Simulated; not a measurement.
Start from Ta in the bcc (W type) structure (space group Im-3m, No. 229; a = 3.282 Å).

The other end (x = 1) is W in the bcc (W type) structure (space group Im-3m, No. 229): 15.69 Å³/atom, gap zero.

The values are results of PBEsol (PAW; 420 eV plane waves; no spin-orbit coupling), not measurements.

Before the change:

| Property | Value |
|---|---|
| Volume per atom | 17.68 Å³ |

One thing is altered: W replaces 66.7 % of the Ta, ordered in a cell of 3 atoms (starting symmetry I4/mmm) and fully relaxed.

Starting cell:

```
CELL_PARAMETERS angstrom
      0.00000    -3.19798     0.00000
      0.00000     0.00000    -3.19798
      4.79697     1.59899     1.59899
ATOMIC_POSITIONS crystal
  W  0.00000 0.00000 0.00000
  Ta 0.33333 0.33333 0.66667
  W  0.66667 0.66667 0.33333
```

Estimate the effect on the volume per atom and mixing energy.

The volume per atom drops by 1.45 Å³ (17.68 Å³ → 16.23 Å³); the mixing energy comes out as -0.12 eV/atom (to 0.01 eV only: unlike meshes or grids).

Each cell is one ordered arrangement of few atoms, which overstates ordering effects compared with a random alloy. Stability against distortions was not tested. The final runs are not spin-polarised. An odd electron count without spin: TaW2.
